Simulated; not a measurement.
## Quick settings and what they miss: Sr3SbN (Pm-3m, 5 atoms in the cell)

Self-consistent single point.

```xyz
5
Lattice="5.0859 0.0000 0.0000 0.0000 5.0859 0.0000 0.0000 0.0000 5.0859" Properties=species:S:1:pos:R:3 pbc="T T T"
Sr     0.0000     2.5429     2.5429
Sr     2.5429     0.0000     2.5429
Sr     2.5429     2.5429     0.0000
Sb     0.0000     0.0000     0.0000
N      2.5429     2.5429     2.5429
```

Method of the run: PBEsol, PAW files made with PBE (plane waves).

Base settings: basis.ecutwfc = 420 eV; kpoints.mp_grid.grid = 5 5 5; hamiltonian.xc = pbesol; hamiltonian.pseudopotentials = {kind: paw} (the program's default PAW files); scf.occupations.method = fermi_dirac; scf.occupations.width = 0.01 eV.

Tight run (finer mesh or higher cutoff; not a proven limit): basis.ecutwfc: 420 eV → 590 eV; kpoints.mp_grid.grid: 5 5 5 → 7 7 7; scf.convergence.dr2_threshold: default (1e-07 eV) → 1e-09 eV. It gave gap on the k-point mesh 0.12 eV; pressure 1.44 GPa.

Quick runs, as changes from the base:
- A: the base itself
- B: basis.ecutwfc: 420 eV → 210 eV; kpoints.mp_grid.grid: 5 5 5 → 2 2 2; kpoints.mp_grid.shift: default → 0.5 0.5 0.5
- C: basis.ecutwfc: 420 eV → 295 eV; kpoints.mp_grid.grid: 5 5 5 → 4 4 4
- D: kpoints.mp_grid.grid: 5 5 5 → 4 4 4
- E: kpoints.mp_grid.grid: 5 5 5 → 4 4 4; hamiltonian.xc: pbesol → b3lyp [B3LYP]

Dashes: energy of E, another energy zero; count of E, another kind of functional, whose work the count does not hold.

Gaps are read on each run's own mesh, which may miss the band edges.

† marks runs with another functional, U, potentials or spin treatment: their distance from the tight run is not a convergence error alone.

The count of work is k-points × plane waves × bands × iterations; it is no time. 

Pressures in the table are the program's without its Pulay estimate, at a fixed set of plane waves; the tight run's value above holds the estimate.

The starting cell comes from a database of computed structures (which also holds hypothetical and non-ambient phases and stackings), without a prior relaxation at this level. Its lattice was rescaled by a random factor within 2.5 % of one. Spin-orbit coupling is off.

| run | energy less tight (meV/atom) | pressure less tight (GPa) | gap on the mesh less tight (eV) | count of work / tight |
|---|---|---|---|---|
| A | 1.9 | -0.03 | -0.001 | 0.26 |
| B | 1053.7 | -33.04 | 2.929 | 0.0085 |
| C | 58.9 | -2.18 | -0.008 | 0.16 |
| D | 4.9 | -0.01 | -0.003 | 0.26 |
| E† | – | 3.35 | 1.257 | – |

Among the runs at the tight run's level, the energy misses run from 1.9 to 1053.7 meV/atom.

Left out of this page: 2 runs of the series outside the window shown, repeating another row's setting, or not comparable; 1 run of the series with a known weakness of the program.

Keys are those of the program.
